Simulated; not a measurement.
Start of a relaxation of (CaO)6/(ZrC)6 rock salt (001) superlattice on ZrC:

```
CELL_PARAMETERS angstrom
      3.32992     0.00000     0.00000
      0.00000     3.32992     0.00000
      0.00000     0.00000    28.90812
ATOMIC_POSITIONS crystal
  Ca 0.00000 0.00000 0.00000
  O  0.50000 0.50000 0.00000
  Ca 0.50000 0.50000 0.08524
  O  0.00000 0.00000 0.08524
  Ca 0.00000 0.00000 0.17049
  O  0.50000 0.50000 0.17049
  Ca 0.50000 0.50000 0.25573
  O  0.00000 0.00000 0.25573
  Ca 0.00000 0.00000 0.34097
  O  0.50000 0.50000 0.34097
  Ca 0.50000 0.50000 0.42622
  O  0.00000 0.00000 0.42622
  Zr 0.00000 0.00000 0.50955
  C  0.50000 0.50000 0.50955
  Zr 0.50000 0.50000 0.59097
  C  0.00000 0.00000 0.59097
  Zr 0.00000 0.00000 0.67240
  C  0.50000 0.50000 0.67240
  Zr 0.50000 0.50000 0.75382
  C  0.00000 0.00000 0.75382
  Zr 0.00000 0.00000 0.83524
  C  0.50000 0.50000 0.83524
  Zr 0.50000 0.50000 0.91667
  C  0.00000 0.00000 0.91667
```

Level of theory: PBE (plane waves to 420 eV, PAW). Scalar-relativistic, without spin–orbit coupling. Its k-point mesh 11×11×2, Fermi–Dirac width 0.05 eV.

Held fixed: cell quantities a, b, angles; free forces relaxed under 0.02 eV/Å.

Question: What does it relax into, and how much energy is released?

Answer: The energy falls by 0.064 eV, and the end has space group P4/nmm, which the start had and the run cannot lower.

```
CELL_PARAMETERS angstrom
      3.32992     0.00000     0.00000
      0.00000     3.32992     0.00000
      0.00000     0.00000    28.98734
ATOMIC_POSITIONS crystal
  Ca 0.00000 0.00000 0.00171
  O  0.50000 0.50000 0.99997
  Ca 0.50000 0.50000 0.08618
  O  0.00000 0.00000 0.08660
  Ca 0.00000 0.00000 0.17082
  O  0.50000 0.50000 0.17071
  Ca 0.50000 0.50000 0.25540
  O  0.00000 0.00000 0.25551
  Ca 0.00000 0.00000 0.34004
  O  0.50000 0.50000 0.33962
  Ca 0.50000 0.50000 0.42451
  O  0.00000 0.00000 0.42625
  Zr 0.00000 0.00000 0.51063
  C  0.50000 0.50000 0.51045
  Zr 0.50000 0.50000 0.59155
  C  0.00000 0.00000 0.59070
  Zr 0.00000 0.00000 0.67249
  C  0.50000 0.50000 0.67232
  Zr 0.50000 0.50000 0.75373
  C  0.00000 0.00000 0.75390
  Zr 0.00000 0.00000 0.83467
  C  0.50000 0.50000 0.83552
  Zr 0.50000 0.50000 0.91558
  C  0.00000 0.00000 0.91577
```
